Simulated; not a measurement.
The parent structure is Sb$_{2}$Te$_{3}$ in the Bi2Te3 type structure (space group R-3m, No. 166; a = 4.276 Å, c = 29.825 Å (hexagonal axes)).

The other end (x = 1) is Bi2Te3 (space group R-3m, No. 166): 33.66 Å³/atom, gap 0.26 eV.

Computed with DFT with PBE-D3(BJ), PAW potentials and a 420 eV plane-wave cutoff, without spin-orbit coupling.

Bi replaces a fraction x of Sb; each row is one arrangement (x, atoms in the cell, starting space group or random), fully relaxed.

One change was made to it. Results:

The shortest interatomic distance increases by 0.010 Å (3.005 Å → 3.015 Å); the deviation of the volume from the linear (Vegard-type) interpolation is 0.0 %.

Which of these changes matches the shifts?
A. x(Bi) = 0.5, 10 atoms, P2_1/m
B. x(Bi) = 0.25, 10 atoms, R3m
C. x(Bi) = 0.5, 10 atoms, R-3m (arrangement B)
D. x(Bi) = 0.75, 10 atoms, Pm

C, x(Bi) = 0.5, 10 atoms, R-3m (arrangement B). For comparison, the shortest interatomic distance in the other runs: x(Bi) = 0.5, 10 atoms, P2_1/m gives 2.955 Å; x(Bi) = 0.75, 10 atoms, Pm gives 2.981 Å; x(Bi) = 0.25, 10 atoms, R3m gives 3.006 Å.

Each cell is one ordered arrangement of few atoms, which overstates ordering effects compared with a random alloy. Spin-orbit coupling, missing from the scalar runs, can matter with Bi, Sb and Te. Whether these cells are dynamically stable was not tested. All final runs are without spin polarisation. A zero or small gap of BiSbTe3, Sb2Te3, Bi2Te3 and Bi3SbTe6 can be the functional's error rather than a property of the material.
